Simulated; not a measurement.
**Defect calculation: Ga on the Zn site (broken-bond start) in zinc-blende ZnS**

Computed with PBE, PAW (plane waves to 420 eV). The supercell holds 64 host sites (2×2×2 repeats of a cell of 8 atoms), with a 2×2×2 shifted k-point sampling for the final energies. Sites at the start: the Zn site; started 0.95 Å off site, one bond broken. Finite-size correction: monopole term and site-potential alignment. Dielectric constants: PBE linear response of the host. Host gap at this level: 2.01 eV. Finite-size and sampling errors can reach tenths of an eV here. Levels are measured in PBE's own, too narrow, gap. Spin–orbit coupling is left out. Each state is the lowest found from its start.

Formation energies E_f are given with the Fermi level at the valence-band maximum. Chemical conditions: S-rich (Δμ(Zn) = -1.65 eV, Δμ(Ga) = -1.69 eV, bounded by Ga2S3 (Cc); only phases computed here count, gases as isolated molecules at 0 K). Reference phases: Ga: alpha gallium, Zn: hcp Zn.

In at least one state atoms left their starting sites on relaxation (a large move, or an atom on the emptied site), so the name describes the start.

Charges with a result: +1, 0, −1. Others weren't obtained, and one of them could lie lower, also by skipping a charge.

```tsv
charge	moment (μB)	largest move off a lattice site (Å)	image correction with alignment (eV)	E_f, S-rich (eV)
+1	not spin-polarised	0.04	0.21	-0.64
0*	1.0	0.12	–	–
−1†	not spin-polarised	1.38	0.17	–
```

* At this level the carrier isn't localised at the defect: at charge 0 electrons occupy the conduction band. Such a state is shallow or no state of the defect, and this cell gives it no level.

† Not settled in this cell, so no level is given: charge −1: level within 0.1 eV of a band edge or past it.

No other site or start that was run ended lower by more than 0.1 eV.

Flagged in the runs: a strain field that reaches the edge of the cell.
